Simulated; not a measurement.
The parent structure is Na2S in the anti-fluorite structure (space group Fm-3m, No. 225; a = 6.501 Å). Axes: x, y, z lie along the cube axes.

Computed with PBEsol/PAW, scalar-relativistic without spin-orbit coupling.

One thing is altered: every lattice vector is shortened by 3.00 %, atoms relaxed at fixed cell.

Q: Predict the stress tensor and what it implies for the stiffness.

A: Stress of the strained cell less that of the base (GPa, compression positive):
```
   3.28    0.00    0.00
   0.00    3.28    0.00
   0.00    0.00    3.28
```

Then B = −ΔP/(ΔV/V₀) with ΔV/V₀ = -0.0873 gives secant stiffness values (nonlinear terms included at this strain): B ≈ 38 GPa.

As a check, the harmonic strain energy −½ V₀ Δσ:ε is 21 meV/atom; the computed energy rise is 19 meV/atom.

No phonon test of stability was made.
